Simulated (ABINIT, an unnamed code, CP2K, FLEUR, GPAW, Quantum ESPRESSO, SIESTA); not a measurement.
## One structure in several programs: YSF (P4/nmm, 6 atoms in the cell)

Self-consistent single point, at a second geometry (lattice scaled by 0.98). First geometry:

```
CELL_PARAMETERS angstrom
      3.76469     0.00000     0.00000
      0.00000     3.76469     0.00000
      0.00000     0.00000     6.81165
ATOMIC_POSITIONS crystal
  Y  0.00000 0.50000 0.22723
  Y  0.50000 0.00000 0.77277
  S  0.00000 0.50000 0.64557
  S  0.50000 0.00000 0.35443
  F  0.00000 0.00000 0.00000
  F  0.50000 0.50000 0.00000
```

Shared settings, as the unnamed code writes them: kpoints.mp_grid.grid = 6 6 4; scf.occupations.method = fixed. Potentials and cutoffs stand in the table.

| code | model | ΔF from the first geometry (meV/atom) | pressure (GPa) | largest force (eV/Å) | gap on the mesh (eV) | cutoff |
|---|---|---|---|---|---|---|
| CP2K | PBEsol, GPW, DZVP-MOLOPT-SR-GTH basis, GTH-PBE potentials (GTH_POTENTIALS) | 10.3 | 5.74 | 0.254 | 1.014 | grid 550 Ry |
| FLEUR | PBEsol, all-electron FLAPW (FLEUR), scalar-relativistic valence | 8.1 | – | 0.236 | 1.041 | Kmax 3.9 1/bohr |
| GPAW | PBEsol, GPAW PAW datasets PBEsol (made by gpaw-setup) | 4.6 | – | 0.240 | 1.037 | 950 eV |
| unnamed code | PBEsol, default PAW files made with PBE | 7.2 | 4.81 | 0.244 | 1.030 | default |
| ABINIT | PBEsol, norm-conserving pseudopotentials (PseudoDojo nc-sr-04 PBEsol standard) | 6.7 | 4.98 | 0.240 | 1.036 | 42 Ha |
| SIESTA | GGA PBEsol, numerical atomic orbitals TZP, PseudoDojo PBEsol standard norm-conserving potentials (rewritten from UPF to PSML) | -1.2 | 3.78 | 0.312 | 0.992 | grid 300 Ry |
| Quantum ESPRESSO | PBEsol, SSSP 1.1.2 efficiency (PBE) pseudopotentials | 7.7 | 4.98 | 0.245 | 1.022 | 40 Ry |

Size of the force on each atom (eV/Å): Sizes of forces hide their directions.

```csv
code,Y1,Y2,S3,S4,F5,F6
CP2K,0.071,0.071,0.254,0.254,0.000,0.000
FLEUR,0.050,0.050,0.236,0.236,0.000,0.000
GPAW,0.051,0.051,0.240,0.240,0.000,0.000
unnamed code,0.006,0.006,0.244,0.244,0.000,0.000
ABINIT,0.023,0.023,0.240,0.240,0.000,0.000
SIESTA,0.144,0.144,0.312,0.312,0.000,0.000
Quantum ESPRESSO,0.004,0.004,0.245,0.245,0.000,0.000
```

A dash marks a value that a program does not give, or that is left out as unsure.

Gaps are read on the mesh.

The spread over the programs that give each value: ΔF from the first geometry within 11.5 meV/atom; pressure within 1.96 GPa; largest force within 0.076 eV/Å; gap on the mesh within 0.049 eV.

CP2K and SIESTA use small atom-centred bases, whose incompleteness enters pressures, forces and empty levels differently from a plane-wave cutoff. FLEUR treats all electrons, but the usual bases taken here (sphere radii, linearisation, local orbitals, empty states) were not tested for convergence, so the values are no reference for the others. The unnamed code's pressure is given at a fixed set of plane waves, as the other plane-wave codes print theirs; with its correction for the finite basis it is 5.09 GPa (the shift of 0.29 GPa shows how far the cutoff is from converged). The pressure of GPAW is left out: its cutoff lies under the one at which its stress was checked. In the pressure, SIESTA (by 1.19) lies more than 1 GPa from the median of the plane-wave programs. In the force vectors, CP2K (by 0.086) and SIESTA (by 0.129) lie more than 0.08 eV/Å from the median of the plane-wave programs.

The starting cell comes from a database of computed structures (which also holds hypothetical and non-ambient phases and stackings), without a prior relaxation at this level. Its lattice was rescaled by a random factor within 2.5 % of one. For this run, on top of that: lattice scaled by 0.98.

Keys are those of the unnamed code.
